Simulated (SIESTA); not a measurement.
SIESTA run on Os (P-3m1, 2 atoms in the cell): self-consistent single point.

Level of theory: GGA PBE, numerical atomic orbitals DZP, PseudoDojo PBE standard norm-conserving potentials (rewritten from UPF to PSML) (SIESTA).

```
CELL_PARAMETERS angstrom
      1.35817    -2.35243     0.00000
      1.35817     2.35243     0.00000
      0.00000     0.00000     4.29840
ATOMIC_POSITIONS crystal
  Os 0.33333 0.66667 0.26163
  Os 0.66667 0.33333 0.75000
```

Reference input (self-consistent single point, DFT, GGA PBE, numerical atomic orbitals DZP, PseudoDojo PBE standard norm-conserving potentials (rewritten from UPF to PSML)): XC.functional = GGA; XC.authors = PBE; potentials = PseudoDojo PBE standard; PAO.BasisSize = DZP; PAO.EnergyShift = 0.01 Ry; MeshCutoff = 350 Ry; kgrid.MonkhorstPack = 6 6 4; OccupationFunction = FD; ElectronicTemperature = 1160.45 K; MaxSCFIterations = 150; SCF.Mixer.Method = Broyden; SCF.Mixer.Weight = 0.25. This run's input differs from it in these lines:

```diff
@@ -38,3 +38,6 @@
 SCF.Mixer.History            8
-SCF.DM.Tolerance             1.0E-04
+SCF.DM.Converge              false
+SCF.H.Converge               false
+SCF.FreeE.Converge           true
+SCF.FreeE.Tolerance          1.0E-12 eV
 Diag.ParallelOverK           true
```

Log, with long lists cut:

```
        iscf     Eharris(eV)        E_KS(eV)     FreeEng(eV)     dDmax    Ef(eV) dHmax(eV)
   scf:    1    -5491.270449    -5503.443445    -5503.489590  1.018091 -1.010034  5.646927
   scf:    2    -5505.354497    -5504.458618    -5504.506533  0.178106 -1.599232  3.230257
   scf:    3    -5505.198204    -5504.937552    -5504.994406  0.210221 -2.388693  0.042546
   scf:    4    -5504.939334    -5504.938537    -5504.994901  0.003477 -2.380510  0.031894
   scf:    5    -5504.938647    -5504.938596    -5504.994934  0.000949 -2.385119  0.016987
   [... 141 lines left out ...]
   scf:  147    -5504.938801    -5504.938801    -5504.994958  0.000053 -2.391361  0.000708
   scf:  148    -5504.938801    -5504.938801    -5504.994958  0.000036 -2.391361  0.000457
   scf:  149    -5504.938801    -5504.938801    -5504.994958  0.000023 -2.391361  0.000289
   scf:  150    -5504.938801    -5504.938801    -5504.994958  0.000015 -2.391361  0.000186
SCF_NOT_CONV: SCF did not converge in maximum number of steps (required).
SCF_NOT_CONV: SCF did not converge in maximum number of steps (required).
Geom step, scf iteration, dDmax, dHmax:    0   150      0.000015     0.000014
Geom step, scf iteration, dDmax, dHmax:    0   150      0.000015     0.000014

ABNORMAL_TERMINATION
ABNORMAL_TERMINATION
Stopping Program from Node:    0
Stopping Program from Node:    0
```

The run ended unconverged after 150 iterations. 

The starting cell has typed, rounded lattice constants, without a prior relaxation at this level. Its lattice was rescaled by up to half a per cent. One atom was moved a little off its site on purpose. Values carry the incompleteness of an atom-centred basis.

Cost on one core of a shared machine: roughly 2 min.
